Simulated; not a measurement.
Effect of biaxial strain −1.00 %, plane normal [001], relaxed out of plane on TiB2

Take TiB2 (space group P6/mmm, No. 191; a = 2.994 Å, c = 3.160 Å) as the base. Axes: x lies along a and z along c of the hexagonal cell.

Modification: biaxial strain −1.00 %, plane normal [001], relaxed out of plane (Cartesian); in-plane vectors clamped, the third vector and the atoms free.

The values are results of LDA (PAW, no SOC), not measurements. k-mesh 13×13×10 (Γ-centred); smearing 0.05 eV (Fermi–Dirac).

The shortest interatomic distance drops by 0.0173 Å, from 1.729 Å to 1.711 Å and the band gap stays zero. The out-of-plane strain amounts to +0.50 % (rough).

Cost of the final job for the changed cell, started from the already relaxed cell: around 11 core-seconds (rough). The search for that cell is not included.

The mesh was chosen for an insulator and is coarse for the gapless case. Without a gap, meshes like the base's 13×13×10 leave anisotropic stresses uncertain by several tenths of a GPa, and small strain energies with them. Stability against distortions was not tested. The final runs are not spin-polarised.
